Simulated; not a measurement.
Run on YbZnPb (P6_3mc, 6 atoms in the cell): zone-centre phonon calculation.

Computed with LDA (PW92), PAW files made with PBE (plane waves).

```yaml
crystal:
  lattice:
    - [4.75572, 0.00000, 0.00000]
    - [-2.37786, 4.11857, 0.00000]
    - [0.00000, 0.00000, 7.57824]
  atoms:
    - { symbol: Yb, position: [0.00000, 0.00000, 0.75766] }
    - { symbol: Yb, position: [0.00000, 0.00000, 0.25766] }
    - { symbol: Zn, position: [0.66667, 0.33333, 0.94147] }
    - { symbol: Zn, position: [0.33333, 0.66667, 0.44147] }
    - { symbol: Pb, position: [0.66667, 0.33333, 0.54186] }
    - { symbol: Pb, position: [0.33333, 0.66667, 0.04186] }
```

Reference input (self-consistent single point, DFT, PBEsol, plane waves, PAW files made with PBE): kpoints.mp_grid.grid = 6 6 3; hamiltonian.xc = pbesol; hamiltonian.pseudopotentials = {kind: paw} (the program's default PAW files); scf.occupations.method = gaussian; scf.occupations.width = 0.01 Ry. This run's input differs from it in these lines:

Input:
```diff
@@ -16,3 +16,3 @@
 hamiltonian:
-  xc: pbesol
+  xc: lda
   pseudopotentials: { paw: { folder: ./paw }, kind: paw }
@@ -20,6 +20,4 @@
   occupations: { method: gaussian, width: 0.01 Ry }
-output:
-  forces: true
-  eigenvalues: true
-  stress: true
+phonons:
+  method: dfpt
```

Output, abridged:

```
SCF iter   1: F=—  HF=-56826.108769 eV  |F-HF|=—  |Δ(HF+E_count)|=         —  Δρ=5.85e-2  dr2=5.20e0  ethr=3.10e-3  ⟨swp⟩=8.0  Hψ=9134  notcnv=0
all-band conjugate gradients solve this SCF's bands
preconditioner: auto → Kerker (q_TF=auto, 2.554 Å⁻¹)
SCF iter   2: F=—  HF=-56828.033746 eV  |F-HF|=—  |Δ(HF+E_count)|=    1.92e0  Δρ=2.57e-1  dr2=7.83e1  ethr=3.10e-3  ⟨swp⟩=5.9  Hψ=5337  notcnv=0  defer=163  recentre
   [... lines left out ...]
SCF iter  16: F=—  HF=-56824.742358 eV  |F-HF|=—  |Δ(HF+E_count)|=   2.21e-9  Δρ=7.46e-7  dr2=1.24e-9  ethr=7.65e-12  ⟨swp⟩=2.0  Hψ=3647  notcnv=0  defer=102
SCF iter  17: F=—  HF=-56824.742358 eV  |F-HF|=—  |Δ(HF+E_count)|=  3.06e-10  Δρ=3.27e-7  dr2=2.11e-10  ethr=1.24e-12  ⟨swp⟩=2.1  Hψ=2993  notcnv=0  defer=102
SCF iter  18: F=—  HF=-56824.742358 eV  |F-HF|=—  |Δ(HF+E_count)|=  5.82e-11  Δρ=6.73e-8  dr2=4.86e-12  ethr=1.00e-12  ⟨swp⟩=17.2  Hψ=18343  notcnv=0
SCF iter  19: F=-56824.742358 eV  HF=-56824.742358 eV  |F-HF|=2.91e-11  |Δ(HF+E_count)|=    0.00e0  Δρ=3.11e-8  dr2=9.46e-13  ethr=1.00e-12  ⟨swp⟩=7.0  Hψ=12134  notcnv=0
SCF 1 converged in 19 iterations: F = -56824.742358 eV  dr2 = 9.46e-13
DFPT response loops at Γ: preconditioner auto → Kerker (q_TF=auto, 2.554 Å⁻¹) (partly filled bands, converged f_vac=0.000) …
Free energy (F): -56824.742358 eV
Internal energy: -56824.708276 eV  (E = F + TS)
E sigma→0 (E₀):  -56824.725317 eV
Entropy (-TS):   -0.034082 eV (-5.680 meV/atom)
Fermi energy:    11.559096 eV
--- Phonons (Γ-DFPT): 6 representative perturbations + reference, on 34 of 108 k-points (Σ response iterations 26) ---
  k mesh reduced under 2 symmetry operations, with k and −k counted as one. Each operation leaves every solved perturbation unchanged …
  ASR residual: 1.426e-4 → 0.000e0 eV/Å²; symmetrization residual: 9.683e-5 eV/Å²
  ASR residual per site (eV/Å²): 1.43e-4 1.43e-4 7.82e-5 7.82e-5 5.44e-5 5.44e-5
  Γ frequencies (cm⁻¹): 0.00 0.00 0.00 61.61 61.61 63.06 63.06 73.26 74.42 84.62 89.05 89.05 96.10 103.57 135.02 135.02 135.39 135.39
  non-analytic LO–TO correction: not included (Born effective charges unavailable; polar crystals: no LO–TO splitting at Γ)
```

The run converged in 19 iterations. 

Summary of the result:
Free energy E − TS (on the zero of these files): -56824.7424 eV
Fermi level (on the code's own zero): 11.56 eV
Zone-centre frequencies (cm⁻¹; negative means imaginary): 0, 0, 0, 62, 62, 63, 63, 73, 74, 85, 89, 89, 96, 104, 135, 135, 135, 135

The starting cell comes from a database of computed structures (which also holds hypothetical and non-ambient phases and stackings), without a prior relaxation at this level. Spin polarisation is off.

Cost on one core of a shared machine: roughly 3 min.
